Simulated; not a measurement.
Adsorption energy and surface dipole of O on monolayer 1H WS2, one in a 3x3 cell, started at the site 'bridge S-S (span 3.2 Å)', worked from the runs' numbers; total energies count from the potentials' own zero.

Host crystal: monolayer 1H WS2, with a band gap (PBE, scalar-relativistic without spin-orbit coupling).

Method: RPBE, at the PBE geometry (plane waves to 420 eV, PAW).

Slab: 28 atoms; k 2x2x1, smearing 0.01 eV, dipole-corrected; single point; no symmetry held, on the structure that PBE left; spin-polarised, no spin-orbit, no U, no dispersion correction. The starting moment vanished. At the end it is bonded to S. In PBE it is, or lies within 0.03 eV of, the lowest of the starts that converged; the order may differ at this level.

| quantity | value |
|---|---|
| slab with the adsorbate | -110466.640 eV |
| clean slab, same cell and mesh | -109899.553 eV |
| reference, ½ O2(g) | -566.945 eV |
| area of the cell | 79.19 Å² |
| change of the step from the bottom to the top vacuum level | 0.532 eV |

Problem. What is the adsorption energy against this reference?

Solution. E(slab + adsorbate) − E(slab) − E(reference) = -0.14 eV, so in this state the adsorbate is more stable than in the reference, at a coverage of 1.26 a nm².

Problem. What dipole does adsorption add to the slab along the outward normal (Helmholtz relation, ε₀ = 0.005526 e/(V·Å))?

Solution. p = −ε₀·A·ΔV = -0.233 e·Å = -1.12 D; its negative end points to the vacuum, which raises the vacuum level.
